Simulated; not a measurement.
**C axis length of wurtzite MgSe (model structure) at several levels of theory**

No measured value is used here.

```
level (code)           value (Å)
---------------------  ---------
LDA                 [?]
PBE                 [?]
PBEsol            6.790
PBE-D3(BJ)          [?]
PBE-D4            6.786
r²SCAN            6.817
r²SCAN+rVV10      6.802
HSE06             6.816
```

### Question
What belongs in the gaps?

### Answer

- LDA, value (Å): 6.715
- PBE, value (Å): 6.868
- PBE-D3(BJ), value (Å): 6.773

K meshes differ between the levels. The program's density-functional and Hartree–Fock values are scalar-relativistic unless marked +SOC, with PAW data made under PBE.

A model structure was made by putting elements into a prototype or built by hand; it is no filed structure, need not be a known phase, and can be a saddle point held by its symmetry.
